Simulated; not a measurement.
**Response to strain in TiAl**

The reference is TiAl (space group P4/mmm, No. 123; a = 2.824 Å, c = 4.075 Å; relaxed with 0.1 eV smearing). Axes: x, y, z lie along a, b, c of the conventional cell.

Strains are applied to the cell and any free atomic positions relax.

Method: Kohn–Sham DFT with the PBE functional, run with PAW and 420 eV plane waves, no SOC.

Candidates:
(a) uniaxial strain ε_xx = +3.00 %
(b) uniaxial strain ε_xx = −1.50 %
(c) uniaxial strain ε_xx = −2.50 %

Notes on the quantities. energy relative to the base: free energy F.

Task: Order them by energy relative to the base, lowest first.

Result: (b) uniaxial strain ε_xx = −1.50 % (+2.3 meV/atom), (c) uniaxial strain ε_xx = −2.50 % (+6.6 meV/atom), (a) uniaxial strain ε_xx = +3.00 % (+8.4 meV/atom)

Stability against distortions was not tested. The final runs are not spin-polarised.
